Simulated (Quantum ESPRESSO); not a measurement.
Input and output of a self-consistent single point for Sn2Pt (Fm-3m, 3 atoms in the cell) (Quantum ESPRESSO).

Method: PBEsol, GBRV 1.5 ultrasoft (PBESOL) pseudopotentials (plane waves; Quantum ESPRESSO).

The change in words: lattice scaled by 1.015; ecutwfc: 40 Ry → 24 Ry; ecutrho: 320 Ry → 192 Ry. Reference geometry:
```
CELL_PARAMETERS angstrom
     -3.21950     0.00000     3.21950
      0.00000     3.21950     3.21950
     -3.21950     3.21950     0.00000
ATOMIC_POSITIONS crystal
  Sn 0.25000 0.25000 0.25000
  Sn 0.75000 0.75000 0.75000
  Pt 0.00000 0.00000 0.00000
```

Reference input (self-consistent single point, DFT, PBEsol, plane waves, GBRV 1.5 ultrasoft (PBESOL) pseudopotentials): ecutwfc = 40 Ry; ecutrho = 320 Ry; occupations = smearing; smearing = fermi-dirac; degauss = 0.0036749 Ry; potentials = {Sn: sn_pbesol_v1.4.uspp.F.UPF, Pt: pt_pbesol_v1.4.uspp.F.UPF}; K_POINTS = automatic 6 6 6 1 1 1; conv_thr = 1e-11 Ry. This run's input differs from it in these lines:

```diff
@@ -11,7 +11,7 @@
     ibrav = 2
-    celldm(1) = 12.1679465165
+    celldm(1) = 12.3504638245
     nat = 3
     ntyp = 2
-    ecutwfc = 40
-    ecutrho = 320
+    ecutwfc = 24
+    ecutrho = 192
     occupations = 'smearing'
```

Output, abridged:

```
     Self-consistent Calculation

     iteration #  1     ecut=    24.00 Ry     beta= 0.70

---- Real-time Memory Report at c_bands before calling an iterative solver
           113 MiB given to the printing process from OS
            32 MiB allocation reported by mallinfo(arena+hblkhd)
------------------

     negative rho (up, down):  1.619E-01 0.000E+00

     total energy              =    -524.44084377 Ry
     estimated scf accuracy    <       6.76477776 Ry

     iteration #  2     ecut=    24.00 Ry     beta= 0.70

---- Real-time Memory Report at c_bands before calling an iterative solver
   [... lines left out ...]
           132 MiB given to the printing process from OS
            44 MiB allocation reported by mallinfo(arena+hblkhd)
------------------

     negative rho (up, down):  1.806E-01 0.000E+00

     total energy              =    -528.15533459 Ry
     estimated scf accuracy    <          1.2E-11 Ry

     iteration # 18     ecut=    24.00 Ry     beta= 0.70

---- Real-time Memory Report at c_bands before calling an iterative solver
           132 MiB given to the printing process from OS
            44 MiB allocation reported by mallinfo(arena+hblkhd)
------------------

     negative rho (up, down):  1.806E-01 0.000E+00
     End of self-consistent calculation

     the Fermi energy is    13.3582 ev

!    total energy              =    -528.15533459 Ry
     estimated scf accuracy    <          2.5E-12 Ry
     smearing contrib. (-TS)   =      -0.00137322 Ry
     internal energy E=F+TS    =    -528.15396137 Ry

     convergence has been achieved in  18 iterations

     negative rho (up, down):  1.806E-01 0.000E+00

     Forces acting on atoms (cartesian axes, Ry/au):

     atom    1 type  1   force =     0.00000000    0.00000000    0.00000000
   [... zero for the other atoms too ...]

     Total force =     0.000000     Total SCF correction =     0.000000

     negative rho (up, down):  1.806E-01 0.000E+00
          total   stress  (Ry/bohr**3)                   (kbar)     P=     -434.68
  -0.00295487   0.00000000   0.00000000         -434.68        0.00        0.00
   0.00000000  -0.00295487  -0.00000000            0.00     -434.68       -0.00
   0.00000000  -0.00000000  -0.00295487            0.00       -0.00     -434.68

   JOB DONE.
```

The run converged in 18 iterations. Against the reference run the free energy goes up by 1.44 eV/atom and the pressure goes from 0.08 to -43.47 GPa. Most of both changes is an artefact of the cutoff, which at 24 Ry is too low for these potentials (incomplete basis and Pulay stress); the small stretch of the lattice accounts for only a minor part.

The starting cell comes from a database of published, mostly measured structures (it also holds non-ambient and calculated ones), without a prior relaxation at this level. For this run, on top of that: lattice scaled by 1.015. Spin polarisation is off.

Cost on one core of a shared machine: roughly 40 s.
